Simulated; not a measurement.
## InAs, alloy series

Consider InAs in the zinc blende structure (space group F-43m, No. 216; a = 6.186 Å).

The other end (x = 1) is CdAs in the zinc blende structure (space group F-43m, No. 216; a hypothetical phase, not in the database extracts checked): 28.84 Å³/atom, gap zero; this end may not be an ambient phase.

Cd replaces a fraction x of In; each row is one arrangement (x, atoms in the cell, starting space group or random), fully relaxed.

Method: PBE, PAW, cutoff 420 eV, no spin-orbit coupling.

Notes on the quantities. mixing energy: to 0.01 eV only: unlike meshes or grids; against an end that may be hypothetical.

```json
[
 {"case": "base", "shortest interatomic distance": "267.9 pm", "mixing energy": "–"},
 {"case": "x(Cd) = 0.333, 6 atoms, P3m1", "shortest interatomic distance": "264.4 pm", "mixing energy": "-0.01 eV/atom"},
 {"case": "x(Cd) = 0.333, 6 atoms, I-4m2", "shortest interatomic distance": "265.5 pm", "mixing energy": "-0.01 eV/atom"},
 {"case": "x(Cd) = 0.5, 4 atoms, P-4m2", "shortest interatomic distance": "265.8 pm", "mixing energy": "-0.01 eV/atom"},
 {"case": "x(Cd) = 0.667, 6 atoms, P3m1", "shortest interatomic distance": "263.8 pm", "mixing energy": "0.00 eV/atom"}
]
```

Each cell is one ordered arrangement of few atoms, which overstates ordering effects compared with a random alloy. Whether these cells are dynamically stable was not tested. All final runs are without spin polarisation. An odd electron count without spin: CdIn2As3, CdAs and CdInAs2. The zero or small gap of InAs can change with the level of theory.
